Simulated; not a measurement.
Consider the reaction energy. Reaction: Si (diamond) + 4 CuCl (zinc blende) → 4 Cu (fcc) + SiCl4 (gas). The sign is products less reactants.

Cu (fcc, Fm-3m), 1 atom in the cell; spin state with PBE: run without spin, k-point mesh 28×28×28 on the run's own vectors. Conventional cell: a = b = c = 3.629 Å, α = β = γ = 90.00°.

Si (diamond, Fd-3m), 2 atoms in the cell, k-point mesh 10×10×10 on the run's own vectors. Conventional cell: a = 5.4697 Å, b = 5.4697 Å, c = 5.4697 Å, α = 90.00°, β = 90.00°, γ = 90.00°.

CuCl (zinc blende, F-43m), 2 atoms in the cell; spin state with PBE: run without spin, k-point mesh 12×12×12 on the run's own vectors.
```cif
data_ClCu
_chemical_formula_sum 'Cu1 Cl1'
_space_group_name_H-M_alt 'P 1'
_space_group_IT_number 1
_cell_length_a 3.83349
_cell_length_b 3.83349
_cell_length_c 3.83349
_cell_angle_alpha 60.000
_cell_angle_beta 60.000
_cell_angle_gamma 60.000
loop_
_space_group_symop_operation_xyz
  'x, y, z'
loop_
_atom_site_label
_atom_site_type_symbol
_atom_site_fract_x
_atom_site_fract_y
_atom_site_fract_z
_atom_site_occupancy
Cu1 Cu 0.00000 0.00000 0.00000 1
Cl1 Cl 0.25000 0.25000 0.25000 1
```

An isolated SiCl4 molecule (singlet) in a box of 14 × 14 × 15 Å.

Computed with an electronic-structure code (plane waves, PAW), its PAW set soft_1, cutoff 420 eV, 500 eV for r2SCAN. The structures are at rest with PBE; other levels are single points on them. HSE06 runs on coarser k-point meshes, mended by the PBE difference between the two meshes. Some cells are metallic or hold partly filled levels, where a hybrid on a coarse mesh is less sure. Neutral cells; Fermi-Dirac smearing of at most 0.10 eV in the solids, energies taken to zero width. The lattices are those relaxed with PBE, so at other levels the solids can be strained, which adds to the spread. A dispersion term (D3(BJ), or D4 for r2SCAN) was computed beside these levels and is taken off wherever the name lacks it. Space groups of crystals are read within 0.01 Å. No zero-point or thermal terms. Cells are local rest points, mostly with their start's symmetry. No Hubbard U is applied.

Q: Estimate the value that r2SCAN returns for this input.

A: -2.63 eV, for Si (diamond) + 4 CuCl (zinc blende) → 4 Cu (fcc) + SiCl4 (gas).

Q: List the value at the remaining levels and say how far they part.

A: 
```
Level  value (eV)  less r2SCAN
-----  ----------  -----------
HSE06       -1.57         1.06
```

The levels shown span 1.06 eV, from r2SCAN (-2.63) to HSE06 (-1.57).

The program is a code for electronic structure.
